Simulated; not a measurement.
The parent structure is Ge in the diamond structure (space group Fd-3m, No. 227; a = 5.7617 Å). Axes: x, y, z lie along the cube axes.

Computed with an electronic-structure code, PBE, PAW, cutoff 420 eV, spin-orbit coupling left out.

Before the change:

The volume per atom is 23.91 Å³ and the pressure comes out as 0.0 GPa.

Modification: biaxial strain +1.00 %, plane normal [001], relaxed out of plane (Cartesian); in-plane vectors clamped, the third vector and the atoms free.

### Question
How does this affect the volume per atom, pressure and energy relative to the base?

### Answer
The volume per atom increases by 0.306 Å³ (23.91 Å³ → 24.21 Å³); the pressure (mean of the normal stresses, compression positive) goes from zero to -0.7 GPa; the energy increases by 1.7 meV/atom.

Stability against distortions was not tested.
